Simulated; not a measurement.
The parent structure is YN in the rock salt structure (space group Fm-3m, No. 225; a = 4.8957 Å). Axes: x, y, z lie along the cube axes.

All numbers come from r2SCAN (PAW, spin-orbit coupling left out).

For the base:

The valley order comes out as X along ⟨100⟩ 0.58 eV, the electron mass is 1.3 mₑ along k, 0.15 mₑ across (at X) and the shortest interatomic distance comes out as 2.448 Å.

Perturbation: tensile biaxial strain of 2.24 % in the plane normal to [001], as in epitaxy on a mismatched substrate; the out-of-plane cell vector and the atoms relax.

### Question
What does the calculation give for the ratio −ε⊥/ε∥ after the change?

### Answer
The ratio −ε⊥/ε∥ is 0.49.

### Question
Estimate the effect on the valley order.

### Answer
The valley order (the lowest conduction-band minima on the path, energy above the VBM, named in the base's zone) becomes X along [001] 0.48 eV; X along [100] 0.58 eV (base: X along ⟨100⟩ 0.58 eV).

### Question
What happens to the electron mass?

### Answer
The electron mass goes from 1.3 mₑ along k, 0.15 mₑ across (at X) to 1.2 mₑ along k, 0.16 mₑ across (at X).

### Question
How does this affect the shortest interatomic distance?

### Answer
The shortest interatomic distance decreases by 0.027 Å to 2.421 Å.

The levels and masses belong to the bands next to the band gap. Effective masses come from finite differences of ±0.01 Å⁻¹. Along k means along the line from Γ to the band edge. Whether these cells are dynamically stable was not tested.
